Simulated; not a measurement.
# Carrier properties of CaO under load (space group I4/mmm)

Given:

```
CELL_PARAMETERS angstrom
      0.00000     2.40522     2.37250
      2.40522     0.00000     2.37250
      2.40522     2.40522     0.00000
ATOMIC_POSITIONS crystal
  Ca 0.00000 0.00000 0.00000
  O  0.50000 0.50000 0.50000
```

All values below come from r2SCAN, rigid bands (plane waves, PAW, scalar-relativistic). Condition of this run: biaxial stress in (001) of -2.2 GPa (compression positive) (the target of the relaxation). Cell: cell and atoms relaxed with PBEsol, then loaded as said.

The band gap is 4.15 eV. The electron conductivity mass (300 K, dilute) comes out as 0.48 (x), 0.48 (y), 0.92 (z) mₑ and the hole conductivity mass (300 K, dilute) is 1.96 (x), 1.96 (y), 0.79 (z) mₑ. The effective density of states N_c (300 K) is 1.8e19 cm⁻³, the effective density of states N_v (300 K) comes out as 8.4e19 cm⁻³ and the density-of-states mass, electrons is 0.79 mₑ. The density-of-states mass, holes is 2.2 mₑ, the Seebeck coefficient, n-type 1e19 cm⁻³, 300 K comes out as -312 μV/K and the best n-type power factor at 300 K for τ = 10 fs (best axis; densities from 1e16 to 1e21 cm⁻³ tried, whether or not they can be reached) is 10.8 μW/(cm·K²) at 3e20 cm⁻³. The Seebeck coefficient, p-type 1e19 cm⁻³, 300 K is 443 μV/K.

Rigid bands; masses and Seebeck coefficients take one relaxation time τ for all states and one kind of carrier; polarons and phonon drag are left out. Spin-orbit coupling is left out; where it splits the top of the valence band, N_v and the p-type Seebeck coefficient come out somewhat high without it. Geometry: cell and atoms relaxed with PBEsol.
